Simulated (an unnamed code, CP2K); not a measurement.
A CP2K input for a self-consistent single point of Cu2Te (P6/mmm, 6 atoms in the cell) (DFT PBEsol, GPW, DZVP-MOLOPT-SR-GTH basis, GTH-PBE potentials (GTH_POTENTIALS)):

```
&GLOBAL
  PROJECT cu2te
  RUN_TYPE ENERGY_FORCE
  PRINT_LEVEL MEDIUM
&END GLOBAL
&FORCE_EVAL
  METHOD Quickstep
  STRESS_TENSOR ANALYTICAL
  &DFT
    BASIS_SET_FILE_NAME BASIS_MOLOPT
    POTENTIAL_FILE_NAME GTH_POTENTIALS
    &QS
      METHOD GPW
      EPS_DEFAULT 1E-10
    &END QS
    &MGRID
      CUTOFF 600
      REL_CUTOFF 50
      NGRIDS 5
    &END MGRID
    &SCF
      SCF_GUESS ATOMIC
      EPS_SCF 1E-6
      MAX_SCF 100
      ADDED_MOS 10
      &DIAGONALIZATION
        ALGORITHM STANDARD
      &END DIAGONALIZATION
      &MIXING
        METHOD BROYDEN_MIXING
        ALPHA 0.3
        NBUFFER 10
        BETA 1
      &END MIXING
      &SMEAR ON
        METHOD GAUSSIAN
        SIGMA [eV] 0.136
      &END SMEAR
    &END SCF
    &KPOINTS
      SCHEME MONKHORST-PACK 7 7 3
    &END KPOINTS
    &XC
      &XC_FUNCTIONAL
        &PBE
          PARAMETRIZATION PBESOL
        &END PBE
      &END XC_FUNCTIONAL
    &END XC
    &PRINT
      &MO
        EIGENVALUES T
        OCCUPATION_NUMBERS T
        NDIGITS 8
        FILENAME mo
        &EACH
          QS_SCF 0
        &END EACH
        ADD_LAST NUMERIC
      &END MO
      &MULLIKEN ON
      &END MULLIKEN
    &END PRINT
  &END DFT
  &SUBSYS
    &CELL
      ABC 4.28499500 4.28499480 8.48582300
      ALPHA_BETA_GAMMA 90.00000000 90.00000000 120.00000930
      PERIODIC XYZ
    &END CELL
    &COORD
      SCALED
      Cu       0.66666700     0.33333300     0.15195000
      Cu       0.33333300     0.66666700     0.84805000
      Cu       0.33333300     0.66666700     0.15195000
      Cu       0.66666700     0.33333300     0.84805000
      Te       0.00000000     0.00000000     0.26619000
      Te       0.00000000     0.00000000     0.73381000
    &END COORD
    &KIND Cu
      BASIS_SET DZVP-MOLOPT-SR-GTH-q11
      POTENTIAL GTH-PBE-q11
    &END KIND
    &KIND Te
      BASIS_SET DZVP-MOLOPT-SR-GTH-q6
      POTENTIAL GTH-PBE-q6
    &END KIND
  &END SUBSYS
  &PRINT
    &FORCES ON
    &END FORCES
    &STRESS_TENSOR ON
    &END STRESS_TENSOR
  &END PRINT
&END FORCE_EVAL
```

Q: Give the unnamed-code input for the same structure, mesh, smearing and functional.

A: This is the input that was run; spellings and numerical settings could be chosen otherwise.

Unnamed-code input:
```yaml
crystal:
  lattice:
    - [4.284995, 0.000000, 0.000000]
    - [-2.142498, 3.710914, 0.000000]
    - [0.000000, 0.000000, 8.485823]
  atoms:
    - { symbol: Cu, position: [0.666667, 0.333333, 0.151950] }
    - { symbol: Cu, position: [0.333333, 0.666667, 0.848050] }
    - { symbol: Cu, position: [0.333333, 0.666667, 0.151950] }
    - { symbol: Cu, position: [0.666667, 0.333333, 0.848050] }
    - { symbol: Te, position: [0.000000, 0.000000, 0.266190] }
    - { symbol: Te, position: [0.000000, 0.000000, 0.733810] }
kpoints:
  mp_grid: { grid: [7, 7, 3] }
hamiltonian:
  xc: pbesol
  pseudopotentials: { paw: { folder: ./paw }, kind: paw }
scf:
  occupations: { method: gaussian, width: 0.136 }
output:
  forces: true
  eigenvalues: true
  stress: true
```

Basis, cutoffs, solver keys and any potentials are the target program's own. This input uses DFT, PBEsol, plane waves, PAW files made with PBE.

The starting cell comes from a database of computed structures (which also holds hypothetical and non-ambient phases and stackings), without a prior relaxation at this level. Its lattice was rescaled by a random factor within 2.5 % of one. For this run, on top of that: lattice scaled by 0.98.
